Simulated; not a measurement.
Subject: the energy of one spin order of Co (hcp, P6₃/mmc) over another. The value is E(A) − E(B), in meV per atom.

A: Co (hcp, P6₃/mmc), 2 atoms in the cell; spin state with PBE: parallel moments, net moment 3.2 μB a cell, k-point mesh 30×30×16 on the run's own vectors.
```
CELL_PARAMETERS angstrom
      2.49335     0.00000     0.00000
     -1.24668     2.15930     0.00000
      0.00000     0.00000     4.03685
ATOMIC_POSITIONS crystal
  Co 0.33333 0.66667 0.75000
  Co 0.66667 0.33333 0.25000
```

B: Co (hcp, P6₃/mmc), 2 atoms in the cell; spin state with PBE: run without spin, k-point mesh 30×30×16 on the run's own vectors.
```yaml
crystal:
  lattice:
    - [2.45818, 0.00000, 0.00000]
    - [-1.22909, 2.12884, 0.00000]
    - [0.00000, 0.00000, 3.96049]
  atoms:
    - { symbol: Co, position: [0.33333, 0.66667, 0.75000] }
    - { symbol: Co, position: [0.66667, 0.33333, 0.25000] }
```

All numbers come from an electronic-structure code, plane waves with PAW, the program's default PAW set, cutoff 500 eV with r2SCAN and 420 eV with PBE. The structures are at rest with PBE; other levels are single points on them. Neutral cells; Fermi-Dirac smearing of at most 0.10 eV in the solids, energies taken to zero width. The lattices are those relaxed with PBE, so at other levels the solids can be strained. A dispersion term (D3(BJ), or D4 for r2SCAN) was computed beside these levels and is taken off wherever the name lacks it. Nuclei at rest; no vibrational terms. Spin states are those reached from the starting moments, not proven ground states. The state moves with the level: A has a net moment of 3.5 μB with r2SCAN and 3.2 μB with PBE.

Question: Predict the value from r2SCAN.

Answer: -515 meV/atom for A less B, so parallel moments (A) lies lower.
